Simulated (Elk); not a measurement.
## Input and output of a self-consistent single point for HfC (P1, 2 atoms in the cell) (Elk)

Method: PBE, all-electron FP-LAPW, Elk's shipped species files, APW+lo basis with extra local orbitals run with Elk.

The input file:

```
tasks
  0

xctype
  20

rgkmax
  8.0

gmaxvr
  16.0

nxlo
  2

lorbcnd
  .true.

lmaxi
  3

stype
  0

swidth
  0.00367493

maxscl
  100

scale
  1.889726125

avec
    0.0000000000    2.3171400000    2.3171400000
    2.3171400000    0.0000000000    2.3171400000
    2.3171400000    2.3171400000    0.0000000000

sppath
  './'

atoms
  2
  'Hf.in'
  1
  -0.0004060000  0.0019910000  0.0034650000    0.0 0.0 0.0
  'C.in'
  1
  0.5004060000  0.4980090000  0.4965350000    0.0 0.0 0.0

ngridk
  10 10 10
```

The program printed (abridged):

```
│ Elk code version 10.2.4 │

All units are atomic (Hartree, Bohr, etc.)

│ Ground-state run starting from atomic densities │

Lattice vectors :
   0.000000000       4.378759993       4.378759993
   4.378759993       0.000000000       4.378759993
   4.378759993       4.378759993       0.000000000

Unit cell volume      :    167.9126517
Brillouin zone volume :    1.477257437

Muffin-tin inner radius fraction :   0.1000000000E-01

Nuclei treated as point charges

Species :    1 (Hf)
 parameters loaded from : Hf.in
 name : hafnium
 nuclear charge    :   -72.00000000
 electronic charge :    72.00000000
 atomic mass :    325367.3656
 muffin-tin radius :    2.605877253
 number of radial points in muffin-tin :    697
 atomic positions (lattice), magnetic fields (Cartesian) :
   1 :   0.00000000  0.00000000  0.00000000    0.00000000  0.00000000  0.00000000

Species :    2 (C)
 parameters loaded from : C.in
 name : carbon
 nuclear charge    :   -6.000000000
 electronic charge :    6.000000000
 atomic mass :    21894.16672
 muffin-tin radius :    1.675206806
 number of radial points in muffin-tin :    297
 atomic positions (lattice), magnetic fields (Cartesian) :
   1 :   0.50081200  0.49601800  0.49307000    0.00000000  0.00000000  0.00000000

Total number of atoms per unit cell :    2

Spin treatment :
 spin-unpolarised

Number of Bravais lattice symmetries :   48
Number of crystal symmetries         :    1
Crystal has no inversion symmetry
Complex Hermitian eigensolver will be used

k-point grid :     10    10    10
k-point offset :    0.000000000       0.000000000       0.000000000
k-point set is reduced with full crystal symmetry group
Total number of k-points :     1000

Muffin-tin radius times maximum |G+k| :    8.000000000
 using average radius
Maximum |G+k| for APW functions       :    3.737371138
Maximum (1/2)|G+k|²                   :    6.983971510
Maximum |G| for potential and density :    16.00000000
 potential will be trimmed for |G| > 2 gkmax
Constant for pseudocharge density :   10
Radial integration step length :    4

G-vector grid sizes :     32    32    32
Number of G-vectors :    11575

Maximum angular momentum used for
 APW functions                      :    8
 outer part of muffin-tin           :    6
 inner part of muffin-tin           :    3

Total nuclear charge    :   -78.00000000
Total core charge       :    48.00000000
Total valence charge    :    30.00000000
Total excess charge     :    0.000000000
Total electronic charge :    78.00000000

Effective Wigner radius, rₛ :   0.8010016353

Number of empty states         :    8
Total number of valence states :   23
Total number of core states    :   48

Conduction state local-orbitals added automatically
Total number of local-orbitals :  162

Exchange-correlation functional :     20     0     0
 Perdew-Burke-Ernzerhof, Phys. Rev. Lett. 77, 3865 (1996)
 gradient requirement :    1
 generalised gradient approximation (GGA)

Smearing type :    0
 Gaussian
Smearing width :   0.3674930000E-02
Effective electronic temperature (K) :    1160.451112

Mixing type :    3
 Broyden mixing, J. Phys. A: Math. Gen. 17, L317 (1984)

Kohn-Sham potential initialised from atomic data

│ Self-consistent loop started │
│ Loop number : 1 │
 total energy                :     -15126.7881016
│ Loop number : 2 │
 total energy                :     -15127.4275429
RMS change in Kohn-Sham potential (target) :    1.992179086     (  0.1000000000E-05)
Absolute change in total energy (target)   :   0.6394413106     (  0.1000000000E-03)
│ Loop number : 3 │
 total energy                :     -15126.9663466
RMS change in Kohn-Sham potential (target) :    1.966345111     (  0.1000000000E-05)
Absolute change in total energy (target)   :   0.3013359648     (  0.1000000000E-03)
│ Loop number : 4 │
 total energy                :     -15132.3832014
RMS change in Kohn-Sham potential (target) :   0.9967314234     (  0.1000000000E-05)
Absolute change in total energy (target)   :    5.341520801     (  0.1000000000E-03)
│ Loop number : 5 │
 total energy                :     -15134.0266949
RMS change in Kohn-Sham potential (target) :   0.3267971586     (  0.1000000000E-05)
Absolute change in total energy (target)   :    2.978873720     (  0.1000000000E-03)
│ Loop number : 6 │
 total energy                :     -15135.5236739
RMS change in Kohn-Sham potential (target) :   0.7791900792E-01 (  0.1000000000E-05)
Absolute change in total energy (target)   :    2.241697402     (  0.1000000000E-03)
│ Loop number : 7 │
 total energy                :     -15136.0081391
RMS change in Kohn-Sham potential (target) :   0.1643831640E-01 (  0.1000000000E-05)
Absolute change in total energy (target)   :    1.044889557     (  0.1000000000E-03)
│ Loop number : 8 │
 total energy                :     -15136.1621609
RMS change in Kohn-Sham potential (target) :   0.2163256592E-02 (  0.1000000000E-05)
Absolute change in total energy (target)   :   0.4152441991     (  0.1000000000E-03)
│ Loop number : 9 │
 total energy                :     -15136.2171090
RMS change in Kohn-Sham potential (target) :   0.4612790752E-02 (  0.1000000000E-05)
Absolute change in total energy (target)   :   0.1587591761     (  0.1000000000E-03)
│ Loop number : 10 │
 total energy                :     -15136.1848459
RMS change in Kohn-Sham potential (target) :   0.2896282981E-02 (  0.1000000000E-05)
Absolute change in total energy (target)   :   0.7426608619E-02 (  0.1000000000E-03)
│ Loop number : 11 │
 total energy                :     -15136.1553709
RMS change in Kohn-Sham potential (target) :   0.1093305328E-02 (  0.1000000000E-05)
Absolute change in total energy (target)   :   0.2761831306E-01 (  0.1000000000E-03)
│ Loop number : 12 │
 total energy                :     -15136.1377090
RMS change in Kohn-Sham potential (target) :   0.8912106093E-04 (  0.1000000000E-05)
Absolute change in total energy (target)   :   0.2456647236E-01 (  0.1000000000E-03)
│ Loop number : 13 │
 total energy                :     -15136.1361491
RMS change in Kohn-Sham potential (target) :   0.1023584545E-04 (  0.1000000000E-05)
Absolute change in total energy (target)   :   0.7701500177E-02 (  0.1000000000E-03)
│ Loop number : 14 │
 total energy                :     -15136.1359840
RMS change in Kohn-Sham potential (target) :   0.7389908478E-05 (  0.1000000000E-05)
Absolute change in total energy (target)   :   0.2090513943E-02 (  0.1000000000E-03)
│ Loop number : 15 │
 total energy                :     -15136.1359630
RMS change in Kohn-Sham potential (target) :   0.2389611375E-05 (  0.1000000000E-05)
Absolute change in total energy (target)   :   0.5436124702E-03 (  0.1000000000E-03)
│ Loop number : 16 │
 total energy                :     -15136.1358798
RMS change in Kohn-Sham potential (target) :   0.4411848443E-06 (  0.1000000000E-05)
Absolute change in total energy (target)   :   0.2190664600E-03 (  0.1000000000E-03)
│ Loop number : 17 │
 total energy                :     -15136.1358883
RMS change in Kohn-Sham potential (target) :   0.3306453542E-06 (  0.1000000000E-05)
Absolute change in total energy (target)   :   0.4630088551E-04 (  0.1000000000E-03)
Convergence targets achieved

│ Loop number : 18 │

Energies :
 Fermi                       :     0.426249397879
 sum of eigenvalues          :     -9242.16922114
 electron kinetic            :      16926.8218514
 core electron kinetic       :      16381.4421593
 Coulomb                     :     -31747.4674582
 Coulomb potential           :     -25756.5383229
 nuclear-nuclear             :     -1154.18628229
 electron-nuclear            :     -35430.0240289
 Hartree                     :      4836.74285302
 Madelung                    :     -18869.1982968
 xc potential                :     -412.452749607
 exchange                    :     -310.962611884
 correlation                 :     -4.52765760854
 total energy                :     -15136.1358763

Density of states at Fermi energy :    9.127399056
 (states/Hartree/unit cell)

Estimated indirect band gap :   0.3688118320E-03
 from k-point    901 to k-point     91
Estimated direct band gap   :   0.1002796966E-02
 at k-point     91

Charges :
 core                        :    48.00000000
 valence                     :    30.00000000
 interstitial                :    2.889746257
 muffin-tins (core leakage)
  species :    1 (Hf)
   atom    1                 :    70.18795491     (  0.1492562404E-05)
  species :    2 (C)
   atom    1                 :    4.922298831     (  0.1088404363E-04)
 total in muffin-tins        :    75.11025374
 total calculated charge     :    77.99375565
 total charge                :    78.00000000
 error                       :   0.6244348622E-02

│ Self-consistent loop stopped │
```

The run converged in 18 iterations. The count includes the last loop, which Elk runs after its targets are met.

The starting cell comes from a database of computed structures (which also holds hypothetical and non-ambient phases and stackings), without a prior relaxation at this level. Its atoms were displaced at random from the sites of space group no. 225. Spin-orbit coupling is off. Values depend on the basis (sphere radii, cutoffs, local orbitals), which need not be converged. The log's line on a gap gives a spacing of levels on this mesh, which the program prints for metals too.

Cost on one core of a shared machine: roughly 10 min.
